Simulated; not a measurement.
# FeSi under a change: Si on a Fe site (antisite), symmetric start

The reference is an 8-atom supercell of FeSi (space group P2_13, No. 198; a = 4.4034 Å; non-magnetic) at its relaxed geometry.

The change: one Fe atom is replaced by Si, atoms relaxed at fixed cell.

All numbers come from PBEsol (PAW; 420 eV plane waves; no spin-orbit coupling), earlier PAW set. k-mesh 8×8×8 (Γ-centred); smearing 0.01 eV (Fermi–Dirac).

```json
[
 {"quantity": "pressure", "base": "-0.1 GPa", "changed": "10.0 GPa", "shift": "+10.1 GPa"},
 {"quantity": "energy gained by relaxation", "base": "–", "changed": "0.79 eV", "shift": "–"},
 {"quantity": "largest displacement of a host atom from its site in the perfect cell", "base": "–", "changed": "0.19 Å", "shift": "–"},
 {"quantity": "distance from the atom on the defect site to the one Si atom that is nearest in the perfect cell (after relaxation three other Si atoms are nearer)", "base": "226 pm", "changed": "239 pm", "shift": "+13.8 pm"}
]
```

Other magnetic orders, which the real material may have, were not ruled out. In so small a cell the defect repeats every few ångströms: this is an ordered compound, not a dilute defect. The defect started on the symmetric site and kept its symmetry, so it may sit on a saddle. Starting moments died away, wholly or in part, for Si on a Fe site (antisite) and the base; another magnetic solution may exist. Spin-polarised in the final run: Si on a Fe site (antisite); the other runs are not. The defect cell is spin-polarised and ends with 0.0 μB.
